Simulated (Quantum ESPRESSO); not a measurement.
Worked example: self-consistent single point of HfMg₆Ti (Amm2, 8 atoms in the cell) in Quantum ESPRESSO.

Method of the run: RPBE-D3(BJ), SSSP 1.1.2 efficiency (PBE) pseudopotentials (plane waves; Quantum ESPRESSO 7.5).

```xyz
8
Lattice="4.9715 0.0000 0.0000 0.0000 3.1328 5.6013 0.0000 -3.1328 5.6013" Properties=species:S:1:pos:R:3 pbc="T T T"
Mg     0.0000     1.5248     6.5037
Mg     0.0000    -1.5248     6.5037
Mg     0.0000     0.0000     3.7201
Mg     2.4858     1.6206     4.7131
Mg     2.4858    -1.6206     4.7131
Mg     2.4858     0.0000     1.8695
Hf     2.4858     0.0000     7.6178
Ti     0.0000     0.0000     9.1698
```
Moments meant for the start (each program seeds them in its own way; μB, in the order of the atoms Mg Mg Mg Mg Mg Mg Hf Ti): 0.0 0.0 0.0 0.0 0.0 0.0 0.0 1.0.

Reference input (self-consistent single point, DFT, PBEsol, plane waves, SSSP 1.1.2 efficiency (PBE) pseudopotentials): ecutwfc = 60 Ry; ecutrho = 480 Ry; occupations = smearing; smearing = gaussian; degauss = 0.0099958 Ry; nspin = 2; input_dft = pbesol; potentials = {Mg: Mg.pbe-n-kjpaw_psl.0.3.0.UPF, Hf: Hf-sp.oncvpsp.upf, Ti: ti_pbe_v1.4.uspp.F.UPF}; K_POINTS = automatic 5 4 4 0 0 0; conv_thr = 1e-09 Ry; mixing_beta = 0.3. This run's input differs from it in these lines:

```diff
@@ -19,3 +19,6 @@
     starting_magnetization(3) = 0.083
-    input_dft = 'pbesol'
+    input_dft = 'rpbe'
+    vdw_corr = 'grimme-d3'
+    dftd3_version = 4
+    dftd3_threebody = .false.
 /
```

Log, with long lists cut:

```
     Self-consistent Calculation

     iteration #  1     ecut=    60.00 Ry     beta= 0.30

     negative rho (up, down):  0.000E+00 2.813E-05

     total energy              =    -429.75780752 Ry
     estimated scf accuracy    <      14.87702515 Ry

     total magnetization       =     0.31 Bohr mag/cell
     absolute magnetization    =     0.69 Bohr mag/cell

     iteration #  2     ecut=    60.00 Ry     beta= 0.30

     negative rho (up, down):  1.133E-04 1.502E-04

     total energy              =    -436.92382379 Ry
     estimated scf accuracy    <      10.22223591 Ry

     total magnetization       =     0.09 Bohr mag/cell
   [... lines left out ...]

     iteration # 42     ecut=    60.00 Ry     beta= 0.30

     negative rho (up, down):  3.387E-04 3.391E-04

     Magnetic moment per site  (integrated on atomic sphere of radius R)
     atom   1 (R=0.251)  charge=  0.9891  magn= -0.0000
     atom   2 (R=0.251)  charge=  0.9891  magn= -0.0000
     atom   3 (R=0.251)  charge=  0.9130  magn=  0.0000
     atom   4 (R=0.251)  charge=  0.9851  magn=  0.0000
     atom   5 (R=0.251)  charge=  0.9851  magn=  0.0000
     atom   6 (R=0.251)  charge=  0.9575  magn= -0.0000
     atom   7 (R=0.243)  charge=  9.6207  magn= -0.0003
     atom   8 (R=0.243)  charge= 10.4015  magn=  0.0007
     End of self-consistent calculation

     the Fermi energy is     5.9144 ev

!    total energy              =    -436.08292955 Ry
     estimated scf accuracy    <          3.9E-10 Ry
     smearing contrib. (-TS)   =      -0.00678637 Ry
     internal energy E=F+TS    =    -436.07614319 Ry

     DFT-D3 Dispersion         =      -1.02896390 Ry

     total magnetization       =     0.00 Bohr mag/cell
     absolute magnetization    =     0.00 Bohr mag/cell

     convergence has been achieved in  42 iterations

     negative rho (up, down):  3.387E-04 3.391E-04

     Forces acting on atoms (cartesian axes, Ry/au):

     atom    1 type  1   force =     0.00000000   -0.00106745    0.00090992
     atom    2 type  1   force =     0.00000000    0.00106745    0.00090992
   [... lines left out ...]
     Total force =     0.012494     Total SCF correction =     0.000009
   [... lines left out ...]

     negative rho (up, down):  3.387E-04 3.391E-04
          total   stress  (Ry/bohr**3)                   (kbar)     P=     -168.54
  -0.00112005   0.00000000   0.00000000         -164.76        0.00        0.00
   0.00000000  -0.00113005   0.00000000            0.00     -166.24        0.00
   0.00000000   0.00000000  -0.00118706            0.00        0.00     -174.62

   JOB DONE.
```

The run converged in 42 iterations. Against the reference run the pressure goes from -1.62 to -16.85 GPa and the largest force goes from 0.414 to 0.226 eV/Å.

The starting cell comes from a database of computed structures (which also holds hypothetical and non-ambient phases and stackings), without a prior relaxation at this level. The starting moments vanished: the run ended non-magnetic. With a pressure of about -17 GPa the cell would shrink strongly at this level. The pull comes from the D3(BJ) term, about -14 eV per cell: its pairwise coefficients leave out metallic screening, so with RPBE's damping it overbinds this metal, and the pressure is no sign of a poor starting cell.

Cost on one core of a shared machine: roughly 20 min.
